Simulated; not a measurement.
What pressure 9 GPa does to CdGa2Se4

Consider CdGa$_{2}$Se$_{4}$ (space group I-4, No. 82; a = 5.868 Å, c = 10.979 Å).

The change: a hydrostatic pressure of 9 GPa.

Level of theory: plane-wave PAW DFT at the PBE level (unnamed code 420 eV), no SOC. k-mesh 8×8×8 (Γ-centred); smearing 0.05 eV (Fermi–Dirac).

The lattice parameter a decreases by 0.398 Å to 5.470 Å and the c/a ratio increases by 0.052 to 1.923. The shortest interatomic distance decreases by 0.0776 Å, from 2.455 Å to 2.378 Å and the enthalpy H = E + PV relative to the base's energy comes out as +1.37 eV/atom. The band gap grows by 0.13 eV to 1.47 eV and the gap character is still direct at Γ. The electron mass changes from 0.17 mₑ along c, 0.13 mₑ across (at Γ) to 0.26 mₑ along c, 0.11 mₑ across (at Γ) and the valence-band top at Γ (three highest levels, from the VBM) becomes 0.00, 0.00, -0.52 eV (base: 0.00, 0.00, -0.08 eV).

Final structure:

```
CdGa2Se4
1.0
   -2.73504     2.73504     5.25971
    2.73504    -2.73504     5.25971
    2.73504     2.73504    -5.25971
Se Ga Cd
4 2 1
Direct
  0.38566   0.43675   0.53184
  0.56325   0.09509   0.94892
  0.90491   0.85382   0.46816
  0.14618   0.61434   0.05108
  0.75000   0.25000   0.50000
  0.50000   0.50000   0.00000
  0.00000   0.00000   0.00000
```

Cost of the whole job for the changed cell (relaxation, final SCF and bands): roughly 11 core-minutes.

Load acts through the strain it causes; cell and atoms are relaxed under it. Masses are band curvatures over ±0.01 Å⁻¹ around the edge. Stability against distortions was not tested. No other phases were tried under pressure.
